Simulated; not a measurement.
## ZrSe2 under a change: Se → Ge

The reference is ZrSe₂ in the CdI2 type structure (space group P-3m1, No. 164; a = 3.662 Å, c = 5.842 Å; layered, stacked along the Cartesian z axis).

It is then changed as follows: every Se is replaced by Ge; the structure is relaxed again.

All numbers come from PBEsol-D3(BJ) (PAW; 420 eV plane waves; no spin-orbit coupling). k-mesh 17×17×7 (Γ-centred); smearing 0.05 eV (Fermi–Dirac), for the changed cell.

| quantity | base | changed | shift |
|---|---|---|---|
| density | 6.10 g/cm³ | 7.30 g/cm³ | +1.20 g/cm³ |
| lattice parameter a | 3.662 Å | 3.052 Å | -0.610 Å |
| c/a ratio | 1.595 | 2.186 | +0.5904 |
| shortest interatomic distance | 2.655 Å (Zr–Se) | 2.796 Å (Ge–Ge) | +0.141 Å |
| band gap | zero | zero | – |

Final structure:

```
ZrGe2
1.0
    3.05191     0.00000     0.00000
   -1.52595     2.64303     0.00000
    0.00000     0.00000     6.67049
Zr Ge
1 2
Cartesian
  0.00000   0.00000   0.00000
  0.00000   1.76202   2.24963
  1.52595   0.88101   4.42086
```

No phonon test of stability was made. As relaxed here, ZrGe2 is a hypothetical phase, not in the database extracts checked. The final runs are not spin-polarised. ZrGe2 changed shape or symmetry markedly on relaxing and may have left the parent's structure type. Real ZrSe2 is a semiconductor: its zero gap here is a failure of this level of theory.
